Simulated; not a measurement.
A self-consistent single point of AlFe₃ (P4mm, 4 atoms in the cell) with the unnamed code.

Computed with PBEsol, default PAW files made with PBE (plane waves; the unnamed code).

```
CELL_PARAMETERS angstrom
      3.62109     0.00000     0.00000
      0.00000     3.62109     0.00000
      0.00000     0.00000     3.62109
ATOMIC_POSITIONS crystal
  Al 0.00000 0.00000 0.01381
  Fe 0.00000 0.50000 0.50000
  Fe 0.50000 0.00000 0.50000
  Fe 0.50000 0.50000 0.00000
```
Moments meant for the start (each program seeds them in its own way; μB, in the order of the atoms Al Fe Fe Fe): 0.0 4.0 4.0 4.0.

Reference input (self-consistent single point, DFT, PBEsol, plane waves, default PAW files made with PBE): basis.ecutwfc = 30.9 Ry; kpoints.mp_grid.grid = 9 9 9; hamiltonian.xc = pbesol; hamiltonian.pseudopotentials = {kind: paw} (the program's default PAW files); magnetization.spin_polarized = true; scf.occupations.method = fermi_dirac; scf.occupations.width = 0.0073 Ry. This run's input differs from it in these lines:

Unnamed-code input:
```diff
@@ -15,3 +15,3 @@
   mp_grid:
-    grid: [9, 9, 9]
+    grid: [15, 15, 15]
 hamiltonian:
@@ -24,4 +24,4 @@
   occupations:
-    method: fermi_dirac
-    width: 0.0073 Ry
+    method: cold
+    width: 0.022 Ry
 output:
```

The program printed (abridged):

```
SCF iter   1: F=—  HF=-13873.539768 eV  |F-HF|=—  |Δ(HF+E_count)|=         —  Δρ=2.06e-1 (↑2.06e-1 ↓9.82e-2)  dr2=5.13e0  dr2_m=9.62e0  M=6.574 μB ∫|m|=6.856 μB  β_m=0.30  ethr=3.10e-3  ⟨swp⟩=5.9  Hψ=79625  notcnv=0
Mixer restart at iter 1: flushing history
all-band conjugate gradients solve this SCF's bands
preconditioner: auto → Kerker (q_TF=auto, 2.761 Å⁻¹)
spin=Collinear: Kerker preconditioning applied to the charge; magnetization (m = ρ↑ − ρ↓) channel mixes plain (no charge-response kernel on spin).
   [... lines left out ...]
SCF iter  16: F=—  HF=-13871.758667 eV  |F-HF|=—  |Δ(HF+E_count)|=   4.97e-7  S|Δr|=    0.00e0  Δρ=1.18e-5 (↑1.18e-5 ↓9.08e-6)  dr2=1.15e-7  dr2_m=1.16e-8  M=6.743 μB ∫|m|=7.149 μB  β_m=0.75  ethr=6.26e-9  ⟨swp⟩=2.3  Hψ=25622  notcnv=0  defer=1727
SCF iter  17: F=-13871.758667 eV  HF=-13871.758667 eV  |F-HF|=1.37e-8  |Δ(HF+E_count)|=   5.51e-9  S|Δr|=    0.00e0  Δρ=5.10e-6 (↑1.93e-6 ↓5.10e-6)  dr2=1.56e-8  dr2_m=2.99e-9  M=6.743 μB ∫|m|=7.150 μB  ethr=1.96e-10  ⟨swp⟩=8.3  Hψ=85442  notcnv=0
SCF 1 converged in 17 iterations: F = -13871.758667 eV  dr2 = 1.56e-8
Stability not checked (fill_not_monotonic)
Magnetization: 6.7433 μB (28.8717 up, 22.1283 down)
Absolute magnetization: 7.1496 μB (∫|ρ↑−ρ↓|, with the PAW one-centre terms)
Spin contamination: 0.1222 ħ² per cell (⟨S²⟩ above its minimum at these occupations)
Per-site moments (μB) at R_I (Å): [(-0.09133411285434988, 1.0417242973945704), (2.2861498304518886, 1.0417242973945704), (2.2861498304518895, 1.0417242973945704), (2.293100780591802, 1.056206300619492)]
Free energy (F): -13871.758667 eV
Internal energy: -13871.806034 eV  (E = F + TS)
E sigma→0 (E₀):  -13871.774456 eV
   [... lines left out ...]
Fermi energy:    15.971716 eV
   [... lines left out ...]
  atom   4  Fe     0.00000000     0.00000000    -0.01963435
--- Stress (GPa, compression-positive) ---
       -3.502276       0.000000       0.000000
        0.000000      -3.502276       0.000000
        0.000000       0.000000      -3.528766
  P = ⅓ Tr σ = -3.5111 GPa (-35.111 kbar)
  The stress holds the Pulay correction. Without it, at fixed plane waves, as pw.x and ABINIT print it: P = -3.6021 GPa
```

The run converged in 17 iterations. Against the reference run the free energy rises by 14.1 meV/atom. This comes from the smearing term (-TS), which goes from -0.084 to 0.047 eV per cell; extrapolated to zero smearing, the energies nearly agree (-13871.773 and -13871.774 eV per cell). The pressure goes from -3.37 to -3.51 GPa, the largest force moves little (0.473 to 0.474 eV/Å) and the size of the net moment hardly changes (1.68 to 1.69 μB/atom).

The starting cell comes from a database of computed structures (which also holds hypothetical and non-ambient phases and stackings), without a prior relaxation at this level. Its lattice was rescaled by up to half a per cent. One atom was moved a little off its site on purpose. Apart from that, this is the L1₂ (Cu₃Au-type) arrangement, not the D0₃ structure in which Fe₃Al is usually found. The magnetic order is the one reached from the typed start; others were not searched systematically. With a pressure of about -4 GPa the cell is away from its equilibrium volume at this level. The unnamed code's pressure includes its estimate of the finite-basis (Pulay) stress.

Cost on one core of a shared machine: roughly 3 min.
